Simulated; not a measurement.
The starting structures come from a database of crystals and need not be the phases stable at ambient conditions.

Crystal: TeO₂ (P4_12_12, not sure to be the ambient phase, 12 atoms a cell, 14.9 Å³ an atom); both levels run on this one cell.

Complex bands along the normal of (001) by the program (plane waves, PAW, no spin-orbit coupling). r2SCAN gives a gap of 3.52 eV and a slowest mid-gap decay of 0.385 1/Å.

Problem. What does PBE give on the same cell, and what does that do to the current through 2 nm?

Solution. Gap 3.13 eV, κ = 0.370 1/Å. The mid-gap transmission through 2 nm changes by exp(2 × 20 × (0.385 − 0.370)) = a factor of 1.8 against r2SCAN.

The program is a code for electronic structure.
